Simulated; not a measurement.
**A self-consistent single point of Ir (Fm-3m, 1 atom in the cell) with the unnamed code**

Method: PBE, PAW files (plane waves; the unnamed code).

This input was run:

Unnamed-code input:
```yaml
crystal:
  lattice:
    - [0.000000, 1.955869, 1.955869]
    - [1.955869, 0.000000, 1.955869]
    - [1.955869, 1.955869, 0.000000]
  atoms:
    - { symbol: Ir, position: [0.000000, 0.000000, 0.000000] }
basis:
  ecutwfc: 420.0
kpoints:
  mp_grid:
    grid: [19, 19, 19]
hamiltonian:
  xc: pbe
  pseudopotentials:
    paw: { folder: ./paw }
    kind: paw
scf:
  occupations:
    method: cold
    width: 0.136
output:
  forces: true
  eigenvalues: true
  stress: true
```

Log, with long lists cut:

```
WARN dft: RAYON_NUM_THREADS=1 ignored (pool sized by the plan → 1); use --threads N
Pseudopotentials: kind: paw
Pseudopotential: Ir, paw, valence charge 17
Crystal: 1 atoms, lattice volume = 14.964 Å³
Basis set: ecut = 420 eV, 283 PW (Γ), exchange–correlation on 40×40×40 points (8 copies of the dense FFT grid, shifted against one another)
Bands: 13, of which v1, the nominal top of the filled ones, is band 9 counted from 1 (8 counted from 0)
Symmetry: 48 space group operations
Space group: Fm-3m (ITA 225), of the structure as read, at distance tolerance 2.5e-5 Å
k-points: 220 of 6859
Initial density: superposition of atomic densities (chi_scale 0.1, normalization cell)
Initial wavefunctions: pseudopotential atomic-orbital guess
Eigensolver: davidson
Functional: x = pbe(κ = 0.804, μ = 0.2195149727645171), c = pbe(β = 0.06672455060314922)
SCF iter   1: F=—  HF=-11936.888040 eV  |F-HF|=—  |Δ(HF+E_count)|=         —  Δρ=4.71e-2  dr2=2.47e-1  ethr=3.10e-3  ⟨swp⟩=5.0  Hψ=14582  notcnv=0
all-band conjugate gradients solve this SCF's bands
preconditioner: auto → none
SCF iter   2: F=—  HF=-11936.827201 eV  |F-HF|=—  |Δ(HF+E_count)|=   6.08e-2  S|Δr|=    0.00e0  Δρ=2.45e-2  dr2=6.10e-2  ethr=1.46e-3  ⟨swp⟩=2.0  Hψ=5402  notcnv=0  defer=73
SCF iter   3: F=—  HF=-11936.811089 eV  |F-HF|=—  |Δ(HF+E_count)|=   1.61e-2  S|Δr|=    0.00e0  Δρ=2.12e-3  dr2=1.99e-4  ethr=3.59e-4  ⟨swp⟩=2.0  Hψ=4448  notcnv=0  defer=73
SCF iter   4: F=—  HF=-11936.811380 eV  |F-HF|=—  |Δ(HF+E_count)|=   2.91e-4  S|Δr|=    0.00e0  Δρ=1.87e-4  dr2=4.66e-6  ethr=1.17e-6  ⟨swp⟩=2.4  Hψ=4274  notcnv=0  defer=73
SCF iter   5: F=—  HF=-11936.811378 eV  |F-HF|=—  |Δ(HF+E_count)|=   1.29e-6  S|Δr|=    0.00e0  Δρ=1.58e-5  dr2=1.68e-8  ethr=5.88e-10  ⟨swp⟩=5.1  Hψ=13618  notcnv=0
SCF iter   6: F=-11936.811378 eV  HF=-11936.811378 eV  |F-HF|=1.53e-10  |Δ(HF+E_count)|=  9.08e-10  S|Δr|=    0.00e0  Δρ=1.55e-6  dr2=2.84e-10  ethr=9.89e-11  ⟨swp⟩=1.9  Hψ=9023  notcnv=0
SCF 1 converged in 6 iterations: F = -11936.811378 eV  dr2 = 2.84e-10
SCF converged after 6 iterations
Stability not checked (fill_not_monotonic)
Free energy (F): -11936.811378 eV
Harris-Foulkes:  -11936.811378 eV  (|F-HF|=1.53e-10)
Internal energy: -11936.809473 eV  (E = F + TS)
E sigma→0 (E₀):  -11936.810743 eV
Entropy (-TS):   -0.001905 eV (-1.905 meV/atom)
Fermi energy:    24.020155 eV
--- Per-component energies (eV) ---
  E_band       = -108.737539
  E_kinetic    = 538.247660
  E_local      = -1162.080949  (includes V_loc(G=0)·N_el)
  E_nonlocal   = 189.618922
  E_hartree    = 430.840524
  E_xc         = -229.659674
  E_vxc        = -255.906762  (∫ρ·V_xc dr)
  E_paw        = -9264.976472  (= ΣΔE_a)
  E_vpaw       = -280.298530  (= ΣTr[D̂ρ^β])
  E_aug_tail   = 0.000385  (compensation charges beyond the density's cutoff)
  E_ewald      = -2438.799871
  E_smearing   = -0.001905  (= −TS)
  E_closure    = -0.000000  (closes the sum)
  Σ components = -11936.811378   (vs F -11936.811378, Δ=0.00e0)
--- Forces (eV/Å), atoms counted from 1 ---
  atom   1  Ir    -0.00000000     0.00000000     0.00000000
  max |Σ_I F_I| component: 1.48e-31 eV/Å
--- Stress (GPa, compression-positive) ---
      -10.116692      -0.000000       0.000000
        0.000000     -10.116692      -0.000000
        0.000000       0.000000     -10.116692
  P = ⅓ Tr σ = -10.1167 GPa (-101.167 kbar)
  The stress holds the Pulay correction. Without it, at fixed plane waves, as pw.x and ABINIT print it: P = -10.1899 GPa
--- Band table (eV; the first three rows and the last of 220) ---
  k-point 0: bands = ["-68.7365", "-25.2083", "-25.2083", "-25.2083", "13.4884", "20.4660", "20.4660", "20.4660", "22.9312", "22.9312", "37.7914", "42.9886", "42.9886"]
  k-point 1: bands = ["-68.7351", "-25.2264", "-25.2108", "-25.2108", "13.6055", "20.4049", "20.5158", "20.5158", "22.8995", "22.8995", "37.9889", "42.4052", "43.1784"]
  k-point 2: bands = ["-68.7312", "-25.2784", "-25.2181", "-25.2181", "13.9467", "20.2450", "20.6485", "20.6485", "22.8278", "22.8278", "38.5384", "41.1758", "43.7340"]
  k-point 219: bands = ["-68.6698", "-25.6486", "-25.6239", "-25.4498", "18.2824", "19.2902", "19.7734", "22.4268", "25.3158", "31.3233", "32.4611", "33.2306", "36.8670"]
```

The run converged in 6 iterations.

The starting cell comes from a database of computed structures (which also holds hypothetical and non-ambient phases and stackings), without a prior relaxation at this level. Its lattice was rescaled by a random factor within 2.5 % of one. Spin-orbit coupling is off. Spin polarisation is off. With a pressure of about -10 GPa the cell is away from its equilibrium volume at this level. The unnamed code's pressure includes its estimate of the finite-basis (Pulay) stress.
